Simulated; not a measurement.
## Worked sum: energy of one form of MgZn3S4 over another

This concerns the energy of one form of MgZn3S4 over another. The value is E(A) − E(B), in meV per atom.

A: MgZn3S4 (C2), 32 atoms in the primitive cell, which is half the conventional one; this is a structure built by hand that this text hasn't matched to a measured one. Conventional cell: a = 13.691 Å, b = 7.904 Å, c = 13.187 Å, α = 90.00°, β = 90.17°, γ = 90.00°.

B: MgZn3S4 (P1), 32 atoms in the cell; this is a structure built by hand that this text hasn't matched to a measured one. Conventional cell: a = 7.7845 Å, b = 7.7881 Å, c = 12.7369 Å, α = β = 90.00°, γ = 119.97°.

Method: PAW, neutral cells at 0 K with nuclei at rest, on structures from PBE. The program runs with its default PAW set. Other levels take these structures. The lattices are those relaxed with PBE, so at other levels the solids can be strained, which adds to the spread. B is relaxed from a start prepared with the learned potential CHGNet, A without that step, both on a coarser mesh till forces fall under 0.03 eV/Å. A dispersion term (D3(BJ), or D4 for r2SCAN) was computed beside these levels and is taken off wherever the name lacks it. The PAW files were made for PBE and serve at the other functionals too. Space groups of crystals are read within 0.01 Å. No phonons were computed, so the higher form may be unstable once its symmetry is let go.

Total energies of the cells in eV, at zero smearing width. They compare only within one column; the weights balance every element.

| cell | atoms | weight | r2SCAN | LDA |
|---|---|---|---|---|
| A: MgZn3S4 (C2) | 32 | +1 | -62140.55756 | -60501.34152 |
| B: MgZn3S4 (P1) | 32 | −1 | -62142.98600 | -60504.00892 |

r2SCAN: (-62140.55756) − (-62142.98600) = 2.428 eV; dividing by 32 atoms gives 76 meV/atom.

LDA: (-60501.34152) − (-60504.00892) = 2.667 eV; dividing by 32 atoms gives 83 meV/atom.

What follows from the r2SCAN value: Against the thermal energy at 300 K, k_BT = 25.9 meV, the difference of 75.9 meV per atom is 2.9 k_BT. To turn the order at 1000 K, where k_BT = 86.2 meV, the higher one would need 0.88 k_B per atom more entropy.
